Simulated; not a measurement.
Take AgI in the rock salt structure (space group Fm-3m, No. 225; a = 6.0312 Å; a model cell, its experimental status unchecked) as the base.

One thing is altered: a hydrostatic pressure of 1.5 GPa.

Levels (PAW): PBE-D3(BJ) (420 eV, no spin-orbit coupling); PBE+SOC (420 eV, noncollinear with spin-orbit coupling).

The geometry is relaxed with PBE-D3(BJ).

- PBE-D3(BJ) band gap = 0.46 eV
- PBE-D3(BJ) gap character = indirect, L → X
- PBE-D3(BJ) electron mass = 0.45 mₑ along k, 0.21 mₑ across (at X)

Problem. What does PBE+SOC give at this geometry for the band gap, gap character and electron mass?

Solution. The band gap decreases by 0.24 eV to 0.22 eV; the gap character remains indirect, L → X; the electron mass stays 0.45 mₑ along k, 0.21 mₑ across (at X).

Single points use the geometry relaxed with PBE-D3(BJ). Differences between runs with and without spin-orbit coupling are approximate. Spin-orbit coupling, missing from the scalar runs, can matter with I. Load acts through the strain it causes; cell and atoms are relaxed under it. Masses are band curvatures over ±0.01 Å⁻¹ around the edge. Along k means along the line from Γ to the band edge. Stability against distortions was not tested. The base started in Pnma and relaxed to Fm-3m at this level. This is not the structure that AgI has at room temperature and ambient pressure. A zero or small gap of AgI under pressure 1.5 GPa can be the functional's error rather than a property of the material.
